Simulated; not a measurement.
Take CdSe in the zinc blende structure (space group F-43m, No. 216; a = 6.196 Å) as the base. Axes: x, y, z lie along the cube axes.

Calculations: PBE (PAW, no spin-orbit coupling).

Strains are applied to the cell and any free atomic positions relax; under biaxial strain the out-of-plane vector relaxes too.

One change was made to it. Results:

| quantity | base | after |
|---|---|---|
| valence-band top at Γ (three highest levels, from the VBM) | 0.00, 0.00, 0.00 eV | 0.00, -0.04, -0.04 eV |
| band gap | 0.49 eV | 0.46 eV |
| pressure (mean of the normal stresses, compression positive) | -0.01 GPa | -0.14 GPa |

Task: Which of these changes matches the shifts?
A) biaxial strain +0.50 %, plane normal [001], relaxed out of plane
B) biaxial strain +2.50 %, plane normal [001], relaxed out of plane
C) biaxial strain −2.00 %, plane normal [001], relaxed out of plane

Result: A, biaxial strain +0.50 %, plane normal [001], relaxed out of plane. For comparison, the valence-band top at Γ in the other runs: biaxial strain −2.00 %, plane normal [001], relaxed out of plane gives 0.00, 0.00, -0.15 eV; biaxial strain +2.50 %, plane normal [001], relaxed out of plane gives 0.00, -0.16, -0.16 eV.

No phonon test of stability was made.
